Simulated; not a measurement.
Start of a relaxation of GaP/Ga0.75In0.25P zinc blende (001) superlattice on GaP (the alloy is one fixed pattern in a 16-atom cell, repeated, and so ordered):

```
CELL_PARAMETERS angstrom
      7.78778     0.00000     0.00000
      0.00000     7.78778     0.00000
      0.00000     0.00000    33.60269
ATOMIC_POSITIONS crystal
  Ga 0.00000 0.00000 0.00000
  Ga 0.00000 0.50000 0.00000
  Ga 0.50000 0.00000 0.00000
  Ga 0.50000 0.50000 0.00000
  P  0.25000 0.00000 0.04096
  P  0.25000 0.50000 0.04096
  P  0.75000 0.00000 0.04096
  P  0.75000 0.50000 0.04096
  Ga 0.25000 0.25000 0.08191
  Ga 0.25000 0.75000 0.08191
  Ga 0.75000 0.25000 0.08191
  Ga 0.75000 0.75000 0.08191
  P  0.00000 0.25000 0.12287
  P  0.00000 0.75000 0.12287
  P  0.50000 0.25000 0.12287
  P  0.50000 0.75000 0.12287
  Ga 0.00000 0.00000 0.16382
  Ga 0.00000 0.50000 0.16382
  Ga 0.50000 0.00000 0.16382
  Ga 0.50000 0.50000 0.16382
  P  0.25000 0.00000 0.20478
  P  0.25000 0.50000 0.20478
  P  0.75000 0.00000 0.20478
  P  0.75000 0.50000 0.20478
  Ga 0.25000 0.25000 0.24574
  Ga 0.25000 0.75000 0.24574
  Ga 0.75000 0.25000 0.24574
  Ga 0.75000 0.75000 0.24574
  P  0.00000 0.25000 0.28669
  P  0.00000 0.75000 0.28669
  P  0.50000 0.25000 0.28669
  P  0.50000 0.75000 0.28669
  Ga 0.00000 0.00000 0.32765
  Ga 0.00000 0.50000 0.32765
  Ga 0.50000 0.00000 0.32765
  Ga 0.50000 0.50000 0.32765
  P  0.25000 0.00000 0.36860
  P  0.25000 0.50000 0.36860
  P  0.75000 0.00000 0.36860
  P  0.75000 0.50000 0.36860
  Ga 0.25000 0.25000 0.40956
  Ga 0.25000 0.75000 0.40956
  Ga 0.75000 0.25000 0.40956
  Ga 0.75000 0.75000 0.40956
  P  0.00000 0.25000 0.45051
  P  0.00000 0.75000 0.45051
  P  0.50000 0.25000 0.45051
  P  0.50000 0.75000 0.45051
  Ga 0.00000 0.00000 0.49147
  Ga 0.00000 0.50000 0.49147
  In 0.50000 0.00000 0.49147
  Ga 0.50000 0.50000 0.49147
  P  0.25000 0.00000 0.53385
  P  0.25000 0.50000 0.53385
  P  0.75000 0.00000 0.53385
  P  0.75000 0.50000 0.53385
  Ga 0.25000 0.25000 0.57623
  In 0.25000 0.75000 0.57623
  Ga 0.75000 0.25000 0.57623
  Ga 0.75000 0.75000 0.57623
  P  0.00000 0.25000 0.61860
  P  0.00000 0.75000 0.61860
  P  0.50000 0.25000 0.61860
  P  0.50000 0.75000 0.61860
  Ga 0.00000 0.00000 0.66098
  Ga 0.00000 0.50000 0.66098
  In 0.50000 0.00000 0.66098
  Ga 0.50000 0.50000 0.66098
  P  0.25000 0.00000 0.70336
  P  0.25000 0.50000 0.70336
  P  0.75000 0.00000 0.70336
  P  0.75000 0.50000 0.70336
  Ga 0.25000 0.25000 0.74574
  In 0.25000 0.75000 0.74574
  Ga 0.75000 0.25000 0.74574
  Ga 0.75000 0.75000 0.74574
  P  0.00000 0.25000 0.78811
  P  0.00000 0.75000 0.78811
  P  0.50000 0.25000 0.78811
  P  0.50000 0.75000 0.78811
  Ga 0.00000 0.00000 0.83049
  Ga 0.00000 0.50000 0.83049
  In 0.50000 0.00000 0.83049
  Ga 0.50000 0.50000 0.83049
  P  0.25000 0.00000 0.87287
  P  0.25000 0.50000 0.87287
  P  0.75000 0.00000 0.87287
  P  0.75000 0.50000 0.87287
  Ga 0.25000 0.25000 0.91525
  In 0.25000 0.75000 0.91525
  Ga 0.75000 0.25000 0.91525
  Ga 0.75000 0.75000 0.91525
  P  0.00000 0.25000 0.95762
  P  0.00000 0.75000 0.95762
  P  0.50000 0.25000 0.95762
  P  0.50000 0.75000 0.95762
```

The numbers are results of PBE (plane waves to 420 eV, PAW), not measurements. Spin–orbit coupling is left out. Its k-point mesh 3×3×1, Fermi–Dirac width 0.01 eV.

Held fixed: cell quantities a, b, angles; free forces relaxed under 0.025 eV/Å.

**Question.** What does it relax into, and how much energy is released?

**Answer.** The energy falls by 2.130 eV, and the end has space group C2.

```
CELL_PARAMETERS angstrom
      7.78778     0.00000     0.00000
      0.00000     7.78778     0.00000
      0.00000     0.00000    33.61584
ATOMIC_POSITIONS crystal
  Ga 0.99828 0.00251 0.99954
  Ga 0.99828 0.49772 0.00034
  Ga 0.50184 0.00236 0.99919
  Ga 0.50188 0.49771 0.99944
  P  0.25043 0.00032 0.03991
  P  0.25094 0.49978 0.04026
  P  0.74966 0.00254 0.04083
  P  0.74916 0.49761 0.04119
  Ga 0.25039 0.24985 0.08126
  Ga 0.25039 0.75025 0.08102
  Ga 0.74966 0.24981 0.08213
  Ga 0.74969 0.75026 0.08133
  P  0.00087 0.24994 0.12244
  P  0.00037 0.75011 0.12208
  P  0.49913 0.24982 0.12255
  P  0.49969 0.75024 0.12219
  Ga 0.00034 0.99981 0.16318
  Ga 0.00034 0.50023 0.16319
  Ga 0.49966 0.99980 0.16319
  Ga 0.49966 0.50024 0.16321
  P  0.25021 0.99979 0.20406
  P  0.25007 0.50022 0.20417
  P  0.74978 0.99992 0.20396
  P  0.74992 0.50009 0.20407
  Ga 0.25019 0.24965 0.24495
  Ga 0.25019 0.75034 0.24494
  Ga 0.74978 0.24965 0.24494
  Ga 0.74977 0.75035 0.24493
  P  0.00006 0.24910 0.28570
  P  0.00018 0.75089 0.28559
  P  0.49989 0.24961 0.28605
  P  0.49975 0.75033 0.28594
  Ga 0.00016 0.99962 0.32690
  Ga 0.00019 0.50033 0.32600
  Ga 0.49975 0.99962 0.32712
  Ga 0.49974 0.50030 0.32679
  P  0.24969 0.99960 0.36824
  P  0.24747 0.50032 0.36731
  P  0.75021 0.99908 0.36788
  P  0.75238 0.50082 0.36695
  Ga 0.24754 0.25176 0.40861
  Ga 0.24769 0.74813 0.40894
  Ga 0.75224 0.25175 0.40780
  Ga 0.75225 0.74808 0.40868
  P  0.99730 0.24910 0.44997
  P  0.99967 0.75089 0.45089
  P  0.50218 0.26103 0.44767
  P  0.50030 0.73873 0.44862
  Ga 0.99725 0.00187 0.49223
  Ga 0.99787 0.49821 0.49113
  In 0.50260 0.00166 0.49240
  Ga 0.50257 0.49804 0.49165
  P  0.23749 0.01175 0.53493
  P  0.24826 0.48895 0.53122
  P  0.76223 0.99861 0.53728
  P  0.75280 0.50069 0.53361
  Ga 0.24517 0.25512 0.57653
  In 0.24550 0.74552 0.57715
  Ga 0.75431 0.25414 0.57600
  Ga 0.75529 0.74547 0.57714
  P  0.99715 0.25221 0.61905
  P  0.98819 0.74929 0.62271
  P  0.50173 0.26153 0.61558
  P  0.51261 0.73784 0.61924
  Ga 0.99483 0.00475 0.66203
  Ga 0.99582 0.49600 0.66162
  In 0.50445 0.00442 0.66160
  Ga 0.50497 0.49500 0.66118
  P  0.23779 0.01222 0.70407
  P  0.24926 0.48856 0.70063
  P  0.76143 0.00075 0.70752
  P  0.75207 0.49791 0.70407
  Ga 0.24526 0.25516 0.74612
  In 0.24559 0.74555 0.74654
  Ga 0.75399 0.25418 0.74653
  Ga 0.75499 0.74503 0.74695
  P  0.99780 0.25285 0.78909
  P  0.98847 0.74828 0.79255
  P  0.50069 0.26179 0.78544
  P  0.51215 0.73740 0.78890
  Ga 0.99487 0.00481 0.83160
  Ga 0.99586 0.49570 0.83213
  In 0.50448 0.00448 0.83099
  Ga 0.50452 0.49472 0.83100
  P  0.23824 0.01244 0.87320
  P  0.25138 0.48786 0.87085
  P  0.76106 0.00174 0.87692
  P  0.74930 0.49721 0.87452
  Ga 0.24810 0.25275 0.91587
  In 0.24834 0.74741 0.91577
  Ga 0.75182 0.25214 0.91699
  Ga 0.75200 0.74742 0.91648
  P  0.00093 0.25270 0.95816
  P  0.98894 0.74782 0.96049
  P  0.49909 0.25033 0.95722
  P  0.51130 0.74970 0.95952
```
